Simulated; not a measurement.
AlP (F-43m) under biaxial stress in (111) (compression positive): electron conductivity mass by PBE with spin-orbit coupling, rigid bands (plane waves, PAW). The unloaded cell, whose axes the loads refer to:

```
AlP
1.0
    0.00000     2.73522     2.73522
    2.73522     0.00000     2.73522
    2.73522     2.73522     0.00000
Al P
1 1
Cartesian
  0.00000   0.00000   0.00000
  1.36761   1.36761   1.36761
```

```csv
biaxial stress in (111) (compression positive) (GPa),volume per atom (Å³),electron conductivity mass (mₑ)
-5.6,21.45,0.352
-2.8,20.93,0.348
-1.4,20.69,0.345
0,20.46,0.343
1.4,20.25,?
2.8,20.05,0.337
4.2,19.85,0.335
```

Fit a straight line to ln(electron conductivity mass) against the load over the rows given, and predict the row at 1.4 GPa.

The means are x̄ = -0.467 GPa and ȳ = -1.0692; Σ(x − x̄)(y − ȳ) = -0.3399 and Σ(x − x̄)² = 65.33, so the slope is -0.520 % per GPa, and the rows given lie within 0.16 % of the line. At 1.4 GPa the line gives 0.340 mₑ; the calculation gives 0.340 mₑ, 0.010 % from it.

Masses are for dilute carriers at 300 K, harmonic means over directions unless an axis is named. Stresses and pressures are the targets of the relaxation. The structure type is held at every load. Geometry: cell and atoms relaxed with PBEsol.
